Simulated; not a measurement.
WTe2 (model structure, started from the 2H-MoS2 type, P6₃/mmc, No. 194, 6 atoms in the cell): properties by level of theory

| level (code) | equilibrium lattice constant a (Å) | c axis length (Å) |
|---|---|---|
| PBE | 3.559 | 15.347 |
| PBEsol | 3.497 | 14.073 |
| PBE-D3(BJ) | 3.500 | 13.735 |

Caveats: a distance lies near a switch of the dispersion term, which can move the cell (PBE-D3(BJ)). The program's density-functional and Hartree–Fock values are scalar-relativistic unless marked +SOC, with PAW data made under PBE.

The computed numbers hold no vibrational or temperature effects.

A model structure was made by putting elements into a prototype or built by hand; it is no filed structure, need not be a known phase, and can be a saddle point held by its symmetry.

The program is a first-principles code.
